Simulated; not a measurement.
Related cells compared by their band gap.

Cell A: BAs (P6₃/mmc), 4 atoms in the cell; this is a structure built by hand that this text hasn't matched to a measured one, k-point mesh 12×12×8 on the run's own vectors.
```
CELL_PARAMETERS angstrom
      3.36508     0.00000     0.00000
     -1.68254     2.91424     0.00000
      0.00000     0.00000     8.71515
ATOMIC_POSITIONS crystal
  B  0.33333 0.66667 0.25000
  As 0.33333 0.66667 0.75000
  B  0.66667 0.33333 0.75000
  As 0.66667 0.33333 0.25000
```

Cell B: BAs (rock salt, Fm-3m), 2 atoms in the cell; this is a structure built by hand that this text hasn't matched to a measured one, k-point mesh 14×14×14 on the run's own vectors.
```
CELL_PARAMETERS angstrom
      0.00000     2.29897     2.29897
      2.29897     0.00000     2.29897
      2.29897     2.29897     0.00000
ATOMIC_POSITIONS crystal
  B  0.00000 0.00000 0.00000
  As 0.50000 0.50000 0.50000
```

Computed with an electronic-structure code (plane waves, PAW), its PAW set soft_1, cutoff 500 eV. The structures are at rest with r2SCAN. Neutral cells; Fermi-Dirac smearing of at most 0.05 eV in the solids, energies taken to zero width. Spin-orbit coupling is left out. A dispersion term ran beside these levels; it doesn't touch the electrons. Gaps are highest filled to lowest empty Kohn-Sham level on the run's k-point mesh, states of defects and surfaces included; edges off the mesh make the true gap smaller, and under 0.08 eV counts as none; a gap is called direct where the least direct separation is within 0.02 eV of it.

Q: Predict the band gap (eV) of each cell with r2SCAN.

A: 
```
cell         r2SCAN
----  -------------
A     0.95 (direct)
B              none
```

With r2SCAN the value of A exceeds that of B by 0.95 eV.

The program is a code for electronic structure.
